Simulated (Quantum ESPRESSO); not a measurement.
# A self-consistent single point of HfAu (P4/nmm, 4 atoms in the cell) with Quantum ESPRESSO

Method of the run: PBEsol, GBRV 1.5 ultrasoft (PBESOL) pseudopotentials (plane waves; Quantum ESPRESSO).

Input:

```fortran
&control
    calculation = 'scf',
    prefix = 'hfau',
    outdir = './work',
    pseudo_dir = './',
    verbosity = 'high',
    tprnfor = .true.,
    tstress = .true.,
/
&system
    ibrav = 0,
    nat = 4,
    ntyp = 2,
    ecutwfc = 40,
    ecutrho = 320,
    occupations = 'smearing',
    smearing = 'gauss',
    degauss = 0.0073499,
/
&electrons
    conv_thr = 1.0e-11,
/
ATOMIC_SPECIES
Hf   178.4900  hf_pbesol_v1.uspp.F.UPF
Au   196.9666  au_pbesol_v1.uspp.F.UPF
ATOMIC_POSITIONS crystal
Hf    0.000000000    0.500000000    0.851580000
Hf    0.500000000    0.000000000    0.148420000
Au    0.000000000    0.500000000    0.371430000
Au    0.500000000    0.000000000    0.628570000
K_POINTS automatic
8 8 4  0 0 0
CELL_PARAMETERS angstrom
   3.483860000     0.000000000     0.000000000
   0.000000000     3.483860000     0.000000000
   0.000000000     0.000000000     6.320520000
```

The program printed (abridged):

```
     Message from routine setup:
     using ibrav=0 with symmetry is DISCOURAGED, use correct ibrav instead
     G-vector sticks info
     --------------------
     sticks:   dense  smooth     PW     G-vecs:    dense   smooth      PW
     Sum        1101     553    177                50033    17737    3067

     bravais-lattice index     =            0
     lattice parameter (alat)  =       6.5835  a.u.
     unit-cell volume          =     517.6912 (a.u.)^3
     number of atoms/cell      =            4
     number of atomic types    =            2
     number of electrons       =        46.00
     number of Kohn-Sham states=           28
     kinetic-energy cutoff     =      40.0000  Ry
     charge density cutoff     =     320.0000  Ry
     scf convergence threshold =      1.0E-11
     mixing beta               =       0.7000
     number of iterations used =            8  plain     mixing
     Exchange-correlation= SLA  PW   PSX  PSC
                           (   1   4  10   8   0   0   0)

     crystal axes: (cart. coord. in units of alat)
               a(1) = (   1.000000   0.000000   0.000000 )
               a(2) = (   0.000000   1.000000   0.000000 )
               a(3) = (   0.000000   0.000000   1.814229 )

     reciprocal axes: (cart. coord. in units 2 pi/alat)
               b(1) = (  1.000000  0.000000  0.000000 )
               b(2) = (  0.000000  1.000000  0.000000 )
               b(3) = (  0.000000  0.000000  0.551198 )

     ./hf_pbesol_v1.uspp.F.UPF
     Pseudo is Ultrasoft + core correction, Zval = 12.0
     Using radial grid of  921 points,  8 beta functions with:
     Q(r) pseudized with  6 coefficients,  rinner =    1.200   1.200   1.200
                                                       1.200   1.200   1.200
                                                       1.200

     ./au_pbesol_v1.uspp.F.UPF
     Pseudo is Ultrasoft + core correction, Zval = 11.0
   [... lines left out ...]
         3        Au     tau(   3) = (   0.0000000   0.5000000   0.6738591  )
         4        Au     tau(   4) = (   0.5000000   0.0000000   1.1403700  )

   Crystallographic axes

     site n.     atom                  positions (cryst. coord.)
         1        Hf     tau(   1) = (  0.0000000  0.5000000  0.8515800  )
         2        Hf     tau(   2) = (  0.5000000  0.0000000  0.1484200  )
         3        Au     tau(   3) = (  0.0000000  0.5000000  0.3714300  )
         4        Au     tau(   4) = (  0.5000000  0.0000000  0.6285700  )

     number of k points=    45  Gaussian smearing, width (Ry)=  0.0073
                       cart. coord. in units 2pi/alat
        k(    1) = (   0.0000000   0.0000000   0.0000000), wk =   0.0078125
        k(    2) = (   0.0000000   0.0000000   0.1377996), wk =   0.0156250
        k(    3) = (   0.0000000   0.0000000  -0.2755992), wk =   0.0078125
   [... 42 lines left out ...]

     Dense  grid:    50033 G-vectors     FFT dimensions: (  40,  40,  72)

     Smooth grid:    17737 G-vectors     FFT dimensions: (  30,  30,  50)

     Initial potential from superposition of free atoms

     starting charge      41.9998, renormalised to      46.0000

     negative rho (up, down):  2.375E-01 0.000E+00
     Self-consistent Calculation

     iteration #  1     ecut=    40.00 Ry     beta= 0.70
     Davidson diagonalization with overlap

---- Real-time Memory Report at c_bands before calling an iterative solver
           355 MiB given to the printing process from OS
            85 MiB allocation reported by mallinfo(arena+hblkhd)
------------------
     ethr =  1.00E-02,  avg # of iterations =  2.2

     negative rho (up, down):  2.077E-01 0.000E+00

     total energy              =    -509.19234412 Ry
     estimated scf accuracy    <      50.31527666 Ry

     iteration #  2     ecut=    40.00 Ry     beta= 0.70
     Davidson diagonalization with overlap

---- Real-time Memory Report at c_bands before calling an iterative solver
           404 MiB given to the printing process from OS
           108 MiB allocation reported by mallinfo(arena+hblkhd)
------------------
     ethr =  1.00E-02,  avg # of iterations = 10.8

     negative rho (up, down):  1.799E-01 0.000E+00

     total energy              =    -503.87124673 Ry
   [... lines left out ...]
     estimated scf accuracy    <      13.80857971 Ry

   [... 10 blocks of this kind left out ...]

     iteration # 14     ecut=    40.00 Ry     beta= 0.70
     Davidson diagonalization with overlap

---- Real-time Memory Report at c_bands before calling an iterative solver
           410 MiB given to the printing process from OS
           112 MiB allocation reported by mallinfo(arena+hblkhd)
------------------
     ethr =  3.11E-13,  avg # of iterations =  3.5

     negative rho (up, down):  2.279E-01 0.000E+00

     total energy              =    -546.73713778 Ry
     estimated scf accuracy    <          1.1E-11 Ry

     iteration # 15     ecut=    40.00 Ry     beta= 0.70
     Davidson diagonalization with overlap

---- Real-time Memory Report at c_bands before calling an iterative solver
           410 MiB given to the printing process from OS
           112 MiB allocation reported by mallinfo(arena+hblkhd)
------------------
     ethr =  1.00E-13,  avg # of iterations =  1.7

     negative rho (up, down):  2.279E-01 0.000E+00
     End of self-consistent calculation

          k = 0.0000 0.0000 0.0000 (  2217 PWs)   bands (ev):

   -46.3655 -46.3118 -15.2075 -15.0170 -15.0170 -14.9037 -14.7698 -14.7698
     6.5220   9.0492   9.1366  10.3053  10.4471  10.4471  10.5201  10.6247
    10.8079  11.2878  11.2878  11.6235  12.9847  14.6022  16.6837  16.6837
    17.5676  18.4669  18.6391  19.6763

     occupation numbers
     1.0000   1.0000   1.0000   1.0000   1.0000   1.0000   1.0000   1.0000
     1.0000   1.0000   1.0000   1.0000   1.0000   1.0000   1.0000   1.0000
     1.0000   1.0000   1.0000   1.0000   1.0000   1.0000   0.0000   0.0000
     0.0000   0.0000   0.0000   0.0000

          k = 0.0000 0.0000 0.1378 (  2220 PWs)   bands (ev):

   -46.3654 -46.3119 -15.2059 -15.0171 -15.0171 -14.9072 -14.7697 -14.7697
     6.8073   9.0842   9.0879   9.7796  10.3160  10.4398  10.4398  10.5413
    10.9869  11.3262  11.3262  11.6050  13.4180  14.6988  16.8044  16.8044
    17.5295  18.5912  18.5912  18.6050

     occupation numbers
     1.0000   1.0000   1.0000   1.0000   1.0000   1.0000   1.0000   1.0000
     1.0000   1.0000   1.0000   1.0000   1.0000   1.0000   1.0000   1.0000
     1.0000   1.0000   1.0000   1.0000   1.0000   1.0000   0.0000   0.0000
     0.0000   0.0000   0.0000   0.0000

   [... 43 blocks of this kind left out ...]

     the Fermi energy is    15.5502 ev

!    total energy              =    -546.73713778 Ry
     estimated scf accuracy    <          4.9E-13 Ry
     smearing contrib. (-TS)   =      -0.00115462 Ry
     internal energy E=F+TS    =    -546.73598316 Ry

     The total energy is F=E-TS. E is the sum of the following terms:
     one-electron contribution =     -13.65580235 Ry
     hartree contribution      =      43.13872764 Ry
     xc contribution           =    -274.41170185 Ry
     ewald contribution        =    -301.80720661 Ry

     convergence has been achieved in  15 iterations

     negative rho (up, down):  2.279E-01 0.000E+00

     Forces acting on atoms (cartesian axes, Ry/au):

     atom    1 type  1   force =     0.00000000    0.00000000   -0.00294163
     atom    2 type  1   force =     0.00000000    0.00000000    0.00294163
     atom    3 type  2   force =     0.00000000    0.00000000    0.00263748
     atom    4 type  2   force =     0.00000000    0.00000000   -0.00263748

     Total force =     0.005587     Total SCF correction =     0.000004

     negative rho (up, down):  2.279E-01 0.000E+00
          total   stress  (Ry/bohr**3)                   (kbar)     P=      -33.70
  -0.00022581   0.00000000   0.00000000          -33.22        0.00        0.00
   0.00000000  -0.00022581   0.00000000            0.00      -33.22        0.00
   0.00000000   0.00000000  -0.00023564            0.00        0.00      -34.66

   JOB DONE.
```

The run converged in 15 iterations.

The starting cell comes from a database of computed structures (which also holds hypothetical and non-ambient phases and stackings), without a prior relaxation at this level. With a pressure of about -3 GPa the cell is away from its equilibrium volume at this level.

Cost on one core of a shared machine: roughly 80 s.
